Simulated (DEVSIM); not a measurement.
**abrupt In0.49Ga0.51P n-p junction**

System: abrupt In0.49Ga0.51P n-p junction, at 300 K.

| layer (left to right) | material | thickness (μm) | Nd (cm⁻³) | Na (cm⁻³) | τn (s) | τp (s) |
|---|---|---|---|---|---|---|
| 1 | In0.49Ga0.51P | 51.0 | 2.1e15 | - | 1.9e-8 | 1.9e-8 |
| 2 | In0.49Ga0.51P | 63.0 | - | 7.5e17 | 1.9e-8 | 1.9e-8 |

Left contact: ohmic. Right contact: ohmic. Voltage is applied to the left contact. Recombination: SRH at mid-gap. Mobility is constant in doping.

Constants are typed, rounded textbook-type inputs, not results; the design itself was drawn at random and stands for no fabricated device. Values at 300 K.

```csv
parameter,In0.49Ga0.51P
gap (eV),1.89
affinity (eV),4
permittivity,11.8
Nc (cm⁻³),9e17
Nv (cm⁻³),1.3e19
μn (cm²/Vs),1500
μp (cm²/Vs),80
```

Simulated with DEVSIM: 1D drift-diffusion, Boltzmann statistics, complete ionisation; no tunnelling, impact ionisation, image-force lowering or self-heating.

| Property | Value |
|---|---|
| Potential step across the device at zero bias | 1.660 V |
| Largest field in the device at zero bias | 54000 V/cm |
| Dark forward voltage at 1 A/cm² | 1.491 V |

Small-signal capacitance in reverse bias (quasi-static):

| V (V) | C (nF/cm²) |
|---|---|
| 0.04 | 10.4 |
| 0.1 | 10.3 |
| 0.2 | 9.95 |
| 0.3 | 9.68 |
| 0.4 | 9.43 |
| 0.6 | 8.98 |
| 0.8 | 8.59 |
| 1 | 8.25 |
| 1.3 | 7.80 |
| 1.6 | 7.42 |
| 2 | 6.99 |

Dark forward current:

| V (V) | J (A/cm²) |
|---|---|
| -0.05 | -1.3e-14 |
| -0.15 | -1.3e-13 |
| -0.20 | -3.7e-13 |
| -0.30 | -2.7e-12 |
| -0.40 | -1.9e-11 |
| -0.50 | -1.4e-10 |
| -0.55 | -3.8e-10 |
| -0.65 | -2.8e-9 |
| -0.75 | -2.1e-8 |
| -0.80 | -5.7e-8 |
| -0.90 | -4.3e-7 |
| -1.00 | -3.3e-6 |
| -1.05 | -9.2e-6 |
| -1.15 | -7.8e-5 |
| -1.25 | -0.00081 |
| -1.35 | -0.014 |
| -1.40 | -0.071 |
| -1.50 | -1.3 |
| -1.60 | -5.7 |
| -1.65 | -9.0 |
| -1.75 | -17 |
| -1.85 | -26 |
| -1.90 | -31 |
| -2.00 | -41 |
| -2.10 | -52 |
| -2.20 | -64 |
| -2.25 | -70 |
| -2.35 | -82 |
